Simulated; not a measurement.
## TlBr: strain along the normal

TlBr (CsCl type, Pm-3m, 28.301 Å³/atom at rest) under an equal strain ε in the (111) plane with the normal axis free, as in a coherent film. LDA in a plane-wave DFT program (PAW, default set), 420 eV, 9×9×9 Γ-centred mesh, Fermi-Dirac smearing 0.05 eV; ions are relaxed within the symmetry of each cell.

Here s stands for strain and y for normal strain.

| strain (%) | normal strain (%) |
|---|---|
| -1.25 | 1.31 |
| -0.83 | 0.83 |
| -0.42 | 0.40 |
| 0.00 | 0.00 |
| 0.42 | -0.40 |
| 0.83 | -0.75 |
| 1.25 | -1.09 |
| 2.50 | ? |

Q: Using a straight line, estimate the missing y at s = 2.50 from the other rows, showing the fit.

A: Means: s 0, y 0.043. About the means, the sum of products is -4.6474 and the sum of squares of s is 4.8556; the slope is their ratio. Least squares gives y = 0.043 - 0.9571·s. Residuals (row less fit): 0.071, -0.007, -0.045, -0.043, -0.041, 0.001, 0.063; standard error 0.054 (degrees of freedom: 5). The slope, -0.96 ± 0.02, is the elastic response of the normal axis. At the withheld row, y = 0.043 - 0.9571 × 2.50 = -2.350%. The calculation gives -1.96%, 0.390% above the prediction (11.9 % of the range of y in the table). The row lies outside the fitted rows, so this is an extrapolation. From the scatter of the fitted rows alone, a prediction at this place has a standard error of 0.084%, so the miss is 4.6 times that.

One order more, fitted to all 13 runs of the series, follows each within 0.05, so the miss is the next term of a smooth law. The primitive cell can neither tilt nor turn polar against its symmetry, as such crystals can under strain. Rows are the converged runs of the series near zero and its far end; series whose fitted rows scatter by over a few per cent of the range, as at a crossing or softening among them, aren't shown in this form. Most that stay on the fit to the last digits aren't either.
